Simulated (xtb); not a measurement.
xtb 6.7.1, GFN2-xTB: Co(acac)(nacnac) (CC1=CC(C)=[O]->[Co]2([O]1)[N](C)C(C)=CC(C)=[N]->2C), charge 0, multiplicity 4, 37 atoms. The geometry is a generated start, not checked to be a minimum at this level.

run flags: --grad
method: GFN2-xTB
--acc: 1 (default)
--etemp (K): 300 (default)
basis functions: 94
valence electrons: 99

Charge 0 and multiplicity 4 are set for this test and not shown to be the ground state. GFN-xTB has no spin term: --uhf 3 sets the occupations alone.

One run each on 1 thread. Values of broydamp tried: 0.02, 0.05, 0.1, 0.2, 0.4 (default), 0.6, 0.8, 1.

**Question.** Predict the course of the SCC iterations along this series.

**Answer.** Fewest SCC iterations, within one of each other: 0.2 with 14, 0.4 (default) with 14. The count rises to 23 at 0.02. All converge to one solution.

| broydamp | SCC iterations | end |
|---|---|---|
| 0.02 | 23 | same solution |
| 0.05 | 20 | same solution |
| 0.1 | 17 | same solution |
| 0.2 | 14 | same solution |
| 0.4 (default) | 14 | same solution |
| 0.6 | 19 | same solution |
| 0.8 | 18 | same solution |
| 1 | 18 | same solution |
